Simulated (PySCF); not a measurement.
PySCF 2.14.0, DF-MP2 (frozen core)/cc-pvtz, df: CC1=CC=N[SiH2]1, 13 atoms. The geometry is a generated start, not checked to be a minimum at this level.

```json
{
  "task": "df-mp2",
  "basis": "cc-pvtz",
  "two_electron_scheme": "density fitting",
  "frozen_core": "true",
  "mf.init_guess": "minao (default)",
  "mf.DIIS": "CDIIS (default)",
  "mf.diis_space": "8 (default)",
  "mf.conv_tol": "1e-09 (default)",
  "basis functions (reference run)": "282"
}
```

On 4 threads, 1 BLAS thread. Build: conda-forge: OpenMP (GNU), OpenBLAS with its own threads, libcint, Libxc. Each setting ran once; only counts and results are compared.

Values of mol.max_memory tried: 8000 MB, 4000 MB, 2000 MB, 1000 MB, 500 MB, 300 MB, 200 MB.

**Question.** Which of these memory settings still run, and by which path?

**Answer.** It runs down to 200 MB, the lowest tried, with the same result. At 8000 MB: fitted integrals in memory. From 300 MB down: fitted integrals in a file.

```json
[
 {"mol.max_memory": "8000 MB", "path": "fitted integrals in memory", "peak memory": "0.55 GiB"},
 {"mol.max_memory": "4000 MB", "path": "fitted integrals in memory", "peak memory": "0.55 GiB"},
 {"mol.max_memory": "2000 MB", "path": "fitted integrals in memory", "peak memory": "0.55 GiB"},
 {"mol.max_memory": "1000 MB", "path": "fitted integrals in memory", "peak memory": "0.53 GiB"},
 {"mol.max_memory": "500 MB", "path": "fitted integrals in memory", "peak memory": "0.38 GiB"},
 {"mol.max_memory": "300 MB", "path": "fitted integrals in a file", "peak memory": "0.20 GiB"},
 {"mol.max_memory": "200 MB", "path": "fitted integrals in a file", "peak memory": "0.17 GiB"}
]
```

Peak memory is the kernel's count for the largest process, libraries included and scratch files not.
